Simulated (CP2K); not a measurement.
A relaxation of the atoms of cubic fluorite HfO2 (3 atoms in the cell, which is held fixed) with CP2K. The Hf atom starts off its site, which lowers the symmetry to I4mm, and the atoms relax back to the fluorite arrangement. The ground state of HfO2 is monoclinic, not this phase.

Computed with CP2K with PBE, GPW, DZVP-MOLOPT-SR-GTH basis, GTH-PBE potentials (GTH_POTENTIALS).

The change in words: one atom moved by 0.15 angstrom; EXTRAPOLATION: default → USE_GUESS; MAX_FORCE: default → 0.0019; RMS_FORCE: default → 0.0013. Reference geometry:
```yaml
crystal:
  lattice:
    - [3.58133, 0.00000, 0.00000]
    - [1.79066, 3.10152, 0.00000]
    - [1.79066, 1.03384, 2.92414]
  atoms:
    - { symbol: Hf, position: [0.00000, 0.00000, 0.00000] }
    - { symbol: O, position: [0.25000, 0.25000, 0.25000] }
    - { symbol: O, position: [0.75000, 0.75000, 0.75000] }
```

Reference input (self-consistent single point, DFT PBE, GPW, DZVP-MOLOPT-SR-GTH basis, GTH-PBE potentials (GTH_POTENTIALS)): CUTOFF = 500 Ry; REL_CUTOFF = 60 Ry; SMEAR/METHOD = FERMI_DIRAC; ELECTRONIC_TEMPERATURE = 232.09 K; KPOINTS/SCHEME = MACDONALD 4 4 4 0.125 0.125 0.125; XC_FUNCTIONAL = PBE; Hf/BASIS_SET = DZVP-MOLOPT-SR-GTH; Hf/POTENTIAL = GTH-PBE-q12; O/BASIS_SET = DZVP-MOLOPT-SR-GTH; O/POTENTIAL = GTH-PBE-q6; METHOD = GPW; EPS_DEFAULT = 1e-10. This run's input differs from it in these lines:

```diff
@@ -2,3 +2,3 @@
   PROJECT run
-  RUN_TYPE ENERGY_FORCE
+  RUN_TYPE GEO_OPT
   PRINT_LEVEL LOW
@@ -14,2 +14,3 @@
       EPS_DEFAULT 1E-10
+      EXTRAPOLATION USE_GUESS
     &END QS
@@ -69,3 +70,3 @@
     &COORD
-      Hf       0.00000000     0.00000000     0.00000000
+      Hf       0.10606455     0.06123638    -0.08660136
       O        1.79066300     1.03383975     0.73103525
@@ -89,2 +90,18 @@
 &END FORCE_EVAL
+&MOTION
+  &GEO_OPT
+    OPTIMIZER BFGS
+    MAX_ITER 60
+    MAX_FORCE 0.0019
+    RMS_FORCE 0.0013
+  &END GEO_OPT
+  &PRINT
+    &CELL ON
+    &END CELL
+    &RESTART OFF
+    &END RESTART
+    &RESTART_HISTORY OFF
+    &END RESTART_HISTORY
+  &END PRINT
+&END MOTION
```

Output, abridged:

```
 SCF WAVEFUNCTION OPTIMIZATION

  Step     Update method      Time    Convergence         Total energy    Change
     1 NoMix/Diag. 0.30E+00      -     2.10555057       -81.6866079790 -8.17E+01
     2 Broy./Diag. 0.30E+00      -     0.15838468       -78.4331266473  3.25E+00
     3 Broy./Diag. 0.30E+00      -     0.21455178       -80.8055852785 -2.37E+00
     4 Broy./Diag. 0.30E+00      -     0.04418069       -81.9460001420 -1.14E+00
     5 Broy./Diag. 0.30E+00      -     0.05141427       -81.2854437868  6.61E-01
     6 Broy./Diag. 0.30E+00      -     0.00820380       -81.6004323845 -3.15E-01
   [... 7 lines left out ...]
    14 Broy./Diag. 0.30E+00      -     0.00000532       -81.5583033853  8.05E-05
    15 Broy./Diag. 0.30E+00      -     0.00000249       -81.5582936141  9.77E-06
    16 Broy./Diag. 0.30E+00      -     0.00000025       -81.5582846459  8.97E-06
    17 Broy./Diag. 0.30E+00      -     0.00000007       -81.5582845251  1.21E-07
  *** SCF run converged in    17 steps ***

  Overlap energy of the core charge distribution:               0.00000000501161
  Self energy of the core charge distribution:               -155.59107489985212
  Core Hamiltonian energy:                                     39.32906808191991
  Hartree energy:                                              47.95179084349261
  Exchange-correlation energy:                                -13.24806855566722
  Electronic entropic energy:                                  -0.00000000000000
  Fermi energy:                                                 0.43007327590196

  Total energy:                                               -81.55828452509523
  Total energy (extrapolated to T->0):                        -81.55828452509523

   [... lines left out ...]
  Fermi energy:                                                 0.43375925606988
  Total energy:                                               -81.56000979740048
  Fermi energy:                                                 0.43434075918401
  Total energy:                                               -81.56052544612054
 ***                    GEOMETRY OPTIMIZATION COMPLETED                      ***
   [... lines left out ...]
  Electronic entropic energy:                                  -0.00000000000000
  Fermi energy:                                                 0.43434075918401

  Total energy:                                               -81.56052544612054
  Total energy (extrapolated to T->0):                        -81.56052544612054

 ENERGY| Total FORCE_EVAL ( QS ) energy [hartree]            -81.560525446120536
```

The run converged. 

Summary of the result:
```
Property                                                 Result
------------------------------------------------  -------------
Free energy E − TS                                -2219.3750 eV
Top of the valence band (on the code's own zero)        8.94 eV
Gap on the k-point mesh                                 3.97 eV
Pressure                                              -2.48 GPa
Largest force (vector length)                        0.004 eV/Å
Energy evaluations                                           11
```

The starting cell has typed, rounded lattice constants, without a prior relaxation at this level. Its lattice was rescaled by up to half a per cent. For this run, on top of that: one atom moved by 0.15 angstrom. Spin-orbit coupling is off. Values carry the incompleteness of an atom-centred basis.

Cost on one core of a shared machine: roughly 20 min.
